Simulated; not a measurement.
Consider a periodic stack without vacuum, TiAl (1 0 1) on polar orthorhombic HfO2 (1 1 0), one added O atom per cell at each interface (film strained to the substrate, started from cuts of the bulks and a machine-learned relaxation; slabs Hf32O64 and Ti20Al20O2, which can lie off the formulas): substrate slab Hf32O64, film Ti20Al20O2, surface cells [[0, 2], [-1, 0]] and [[5, 0], [0, 1]], film strained by +3.0 and +3.8 %, outermost planes O/O and AlTi/AlTi as cut, which need not be the usual terminations and can put a slab off its formula. Its start:

```yaml
crystal:
  lattice:
    - [14.65887, 0.00000, -0.04827]
    - [0.00000, 5.10122, 0.05218]
    - [-0.08962, 1.97444, 25.75604]
  atoms:
    - { symbol: Hf, position: [0.92697, 0.27363, 0.04850] }
    - { symbol: Hf, position: [0.40311, 0.28702, 0.05064] }
    - { symbol: Hf, position: [0.25817, 0.73846, 0.12621] }
    - { symbol: Hf, position: [0.76187, 0.74034, 0.11891] }
    - { symbol: Hf, position: [0.00737, 0.75058, 0.11609] }
    - { symbol: Hf, position: [0.49735, 0.76319, 0.11779] }
    - { symbol: Hf, position: [0.62710, 0.35641, 0.05314] }
    - { symbol: Hf, position: [0.15500, 0.30672, 0.04319] }
    - { symbol: O, position: [0.19042, 0.11061, 0.11025] }
    - { symbol: O, position: [0.68439, 0.08479, 0.10675] }
    - { symbol: O, position: [0.12666, 0.59108, 0.14455] }
    - { symbol: O, position: [0.62085, 0.55520, 0.13108] }
    - { symbol: O, position: [0.73095, 0.60960, 0.05105] }
    - { symbol: O, position: [0.22678, 0.62270, 0.05668] }
    - { symbol: O, position: [0.85003, 0.28220, 0.98527] }
    - { symbol: O, position: [0.28667, 0.21359, 0.00825] }
    - { symbol: O, position: [0.88912, 0.50648, 0.10654] }
    - { symbol: O, position: [0.37983, 0.50348, 0.11276] }
    - { symbol: O, position: [0.87609, 0.00288, 0.11029] }
    - { symbol: O, position: [0.37175, 0.00445, 0.11541] }
    - { symbol: O, position: [0.03382, 0.02822, 0.05353] }
    - { symbol: O, position: [0.51538, 0.06375, 0.05835] }
    - { symbol: O, position: [0.03534, 0.52196, 0.05206] }
    - { symbol: O, position: [0.50724, 0.56373, 0.04895] }
    - { symbol: Hf, position: [0.14782, 0.21232, 0.18750] }
    - { symbol: Hf, position: [0.64984, 0.20550, 0.18482] }
    - { symbol: Hf, position: [0.50248, 0.67310, 0.26632] }
    - { symbol: Hf, position: [0.00142, 0.67508, 0.26439] }
    - { symbol: Hf, position: [0.24442, 0.67783, 0.26225] }
    - { symbol: Hf, position: [0.74379, 0.67960, 0.25948] }
    - { symbol: Hf, position: [0.89160, 0.22401, 0.18021] }
    - { symbol: Hf, position: [0.39055, 0.22227, 0.18458] }
    - { symbol: O, position: [0.42702, 0.03225, 0.25308] }
    - { symbol: O, position: [0.92619, 0.03511, 0.24961] }
    - { symbol: O, position: [0.36830, 0.51704, 0.28389] }
    - { symbol: O, position: [0.86664, 0.51611, 0.28087] }
    - { symbol: O, position: [0.96434, 0.56712, 0.19258] }
    - { symbol: O, position: [0.46631, 0.56666, 0.19434] }
    - { symbol: O, position: [0.02435, 0.08907, 0.15951] }
    - { symbol: O, position: [0.52361, 0.08005, 0.16320] }
    - { symbol: O, position: [0.12609, 0.43261, 0.25121] }
    - { symbol: O, position: [0.62907, 0.42993, 0.24803] }
    - { symbol: O, position: [0.11672, 0.93075, 0.25568] }
    - { symbol: O, position: [0.61759, 0.92614, 0.25564] }
    - { symbol: O, position: [0.26342, 0.95779, 0.19691] }
    - { symbol: O, position: [0.76399, 0.95286, 0.19357] }
    - { symbol: O, position: [0.27311, 0.45742, 0.19279] }
    - { symbol: O, position: [0.77138, 0.45793, 0.18473] }
    - { symbol: Hf, position: [0.38950, 0.14604, 0.32836] }
    - { symbol: Hf, position: [0.88857, 0.14698, 0.32567] }
    - { symbol: Hf, position: [0.74143, 0.61212, 0.40564] }
    - { symbol: Hf, position: [0.24222, 0.61391, 0.40720] }
    - { symbol: Hf, position: [0.48554, 0.61412, 0.40270] }
    - { symbol: Hf, position: [0.98456, 0.61292, 0.40005] }
    - { symbol: Hf, position: [0.13154, 0.14952, 0.32305] }
    - { symbol: Hf, position: [0.63222, 0.14622, 0.32259] }
    - { symbol: O, position: [0.66931, 0.97091, 0.39388] }
    - { symbol: O, position: [0.16907, 0.96950, 0.39380] }
    - { symbol: O, position: [0.60854, 0.46059, 0.42709] }
    - { symbol: O, position: [0.10800, 0.46206, 0.42476] }
    - { symbol: O, position: [0.20685, 0.49517, 0.33653] }
    - { symbol: O, position: [0.70517, 0.49730, 0.33501] }
    - { symbol: O, position: [0.26520, 0.01183, 0.30463] }
    - { symbol: O, position: [0.76520, 0.00871, 0.30279] }
    - { symbol: O, position: [0.36998, 0.36616, 0.39328] }
    - { symbol: O, position: [0.86691, 0.36486, 0.39031] }
    - { symbol: O, position: [0.35894, 0.86261, 0.39807] }
    - { symbol: O, position: [0.85759, 0.86059, 0.39607] }
    - { symbol: O, position: [0.50647, 0.88714, 0.33771] }
    - { symbol: O, position: [0.00490, 0.89166, 0.33564] }
    - { symbol: O, position: [0.51674, 0.38907, 0.33152] }
    - { symbol: O, position: [0.01425, 0.39354, 0.33086] }
    - { symbol: Hf, position: [0.62886, 0.07952, 0.47180] }
    - { symbol: Hf, position: [0.12877, 0.08037, 0.47007] }
    - { symbol: Hf, position: [0.98245, 0.58599, 0.53998] }
    - { symbol: Hf, position: [0.48185, 0.57723, 0.54598] }
    - { symbol: Hf, position: [0.71699, 0.53953, 0.53871] }
    - { symbol: Hf, position: [0.21269, 0.53652, 0.53894] }
    - { symbol: Hf, position: [0.37391, 0.08062, 0.46520] }
    - { symbol: Hf, position: [0.87301, 0.08197, 0.46220] }
    - { symbol: O, position: [0.91503, 0.92130, 0.53040] }
    - { symbol: O, position: [0.41764, 0.91233, 0.53282] }
    - { symbol: O, position: [0.85089, 0.45469, 0.57398] }
    - { symbol: O, position: [0.34527, 0.45447, 0.57732] }
    - { symbol: O, position: [0.44372, 0.43967, 0.47937] }
    - { symbol: O, position: [0.93974, 0.44654, 0.47481] }
    - { symbol: O, position: [0.50714, 0.95308, 0.44400] }
    - { symbol: O, position: [0.00604, 0.95129, 0.44238] }
    - { symbol: O, position: [0.60820, 0.30312, 0.53427] }
    - { symbol: O, position: [0.10020, 0.31366, 0.52887] }
    - { symbol: O, position: [0.60574, 0.78925, 0.53428] }
    - { symbol: O, position: [0.10467, 0.79938, 0.53303] }
    - { symbol: O, position: [0.75024, 0.82514, 0.47936] }
    - { symbol: O, position: [0.25134, 0.82844, 0.48022] }
    - { symbol: O, position: [0.75621, 0.32771, 0.47409] }
    - { symbol: O, position: [0.25572, 0.32677, 0.47422] }
    - { symbol: Ti, position: [0.30249, 0.39842, 0.64969] }
    - { symbol: Ti, position: [0.48811, 0.38701, 0.66747] }
    - { symbol: Ti, position: [0.67870, 0.39603, 0.66209] }
    - { symbol: Ti, position: [0.87283, 0.40466, 0.64756] }
    - { symbol: Ti, position: [0.08389, 0.39178, 0.66328] }
    - { symbol: Al, position: [0.19351, 0.89789, 0.66621] }
    - { symbol: Al, position: [0.39000, 0.89026, 0.66358] }
    - { symbol: Al, position: [0.58198, 0.89278, 0.65928] }
    - { symbol: Al, position: [0.77739, 0.90138, 0.65542] }
    - { symbol: Al, position: [0.98629, 0.89945, 0.65704] }
    - { symbol: Ti, position: [0.29207, 0.04205, 0.74925] }
    - { symbol: Ti, position: [0.48976, 0.02985, 0.75061] }
    - { symbol: Ti, position: [0.68668, 0.04305, 0.74441] }
    - { symbol: Ti, position: [0.88661, 0.05629, 0.73928] }
    - { symbol: Ti, position: [0.08805, 0.02773, 0.74714] }
    - { symbol: Al, position: [0.19245, 0.53044, 0.74856] }
    - { symbol: Al, position: [0.38637, 0.53459, 0.75140] }
    - { symbol: Al, position: [0.58743, 0.53950, 0.75044] }
    - { symbol: Al, position: [0.78758, 0.55141, 0.74376] }
    - { symbol: Al, position: [0.98453, 0.54601, 0.74401] }
    - { symbol: Ti, position: [0.28973, 0.66240, 0.84042] }
    - { symbol: Ti, position: [0.49006, 0.66839, 0.83922] }
    - { symbol: Ti, position: [0.69080, 0.68495, 0.83305] }
    - { symbol: Ti, position: [0.89141, 0.69120, 0.82997] }
    - { symbol: Ti, position: [0.09024, 0.67617, 0.83394] }
    - { symbol: Al, position: [0.19312, 0.16773, 0.83548] }
    - { symbol: Al, position: [0.39143, 0.16576, 0.84003] }
    - { symbol: Al, position: [0.59290, 0.18105, 0.83565] }
    - { symbol: Al, position: [0.79301, 0.18858, 0.82956] }
    - { symbol: Al, position: [0.99100, 0.18079, 0.82972] }
    - { symbol: Ti, position: [0.29282, 0.30451, 0.93247] }
    - { symbol: Ti, position: [0.50193, 0.31923, 0.92651] }
    - { symbol: Ti, position: [0.70183, 0.32849, 0.92092] }
    - { symbol: Ti, position: [0.90015, 0.33509, 0.91817] }
    - { symbol: Ti, position: [0.09498, 0.32363, 0.91722] }
    - { symbol: Al, position: [0.18915, 0.81304, 0.92406] }
    - { symbol: Al, position: [0.39641, 0.80808, 0.92652] }
    - { symbol: Al, position: [0.59722, 0.82502, 0.91821] }
    - { symbol: Al, position: [0.79385, 0.83200, 0.91547] }
    - { symbol: Al, position: [0.99288, 0.82792, 0.91901] }
    - { symbol: O, position: [0.18208, 0.44866, 0.61671] }
    - { symbol: O, position: [0.61575, 0.30136, 0.97545] }
```

The start was prepared with a machine-learned potential, and the result is one local minimum, with the in-plane cell held and forces under 0.04 eV/Å; the film can end far from its bulk form.

Computed with PBE (plane waves to 420 eV, PAW). Scalar-relativistic, without spin–orbit coupling; the runs are not spin-polarised; PBE gaps are too small against experiment. Its k-point mesh 2×5×1, Fermi–Dirac width 0.05 eV.

### Question
Predict the relaxed interface.

### Answer
The interface area is 74.8 Å². The period is 25.29 Å and the heights between the nearest atoms of the two slabs at the two interfaces comes out as 0.44 and 0.12 Å. The Hf–Ti contacts across the interfaces within 1.22 times the sum of covalent radii is 16, mean 3.47 Å and the Al–Hf contacts across the interfaces within 1.22 times the sum of covalent radii is 10, mean 3.25 Å. The O–Ti contacts across the interfaces within 1.22 times the sum of covalent radii is 7, mean 2.04 Å and the Hf–O contacts across the interfaces within 1.22 times the sum of covalent radii is 2, mean 2.11 Å.
